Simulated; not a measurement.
The slab is Si(100) 2x1 dimer surface, one row of 4 dimers, 5 layers, bottom layer H-capped and fixed, every top atom capped by H; cell 7.7 x 15.3 Å; two neighbouring H replaced by OH; about 5 Å thick over the host's atoms, 24 atoms held; the lower dihydride is canted and the layers over it are shifted sideways by a few tenths of an Å, alike in all states. Computed with PBE-D3(BJ) (plane waves to 420 eV, PAW). Sampling: 2x1x1 k points. The slab states were run without spin polarisation. No Hubbard U. A thicker slab, a larger cell or a denser mesh can move such energies by a tenth of an eV or more. No zero-point or entropy terms are included. Each state was relaxed from one prepared geometry.

One H2O a cell is brought to the surface left by an earlier step (the surface fragment of TiCl4 exchanges a second ligand with a neighbouring O-H group), after HCl has left. Relaxed result near the molecule:

```
atom    x (Å)   y (Å)   z (Å)
------  -----  ------  ------
H(31)   4.623   4.473   9.010
H(61)   4.621  12.118   9.009
O(62)   5.260   8.292   8.937
O(64)   8.206   8.291   8.952
Ti(a0)  6.737   8.299   9.989
Cl(a2)  6.359  10.365  10.891
Cl(a4)  6.356   6.252  10.931
O(c0)   8.233   8.316  11.761
H(c1)   8.008   9.107  12.285
H(c2)   8.006   7.537  12.302
```

Task: What is the adsorption energy against the free H2O and the slab before, and how much of it is dispersion?

Result: -0.38 eV (negative: bound); the D3 term gives -0.14 eV of it. Bonds to the surface: Ti(a0)-O(c0) 2.32 Å.
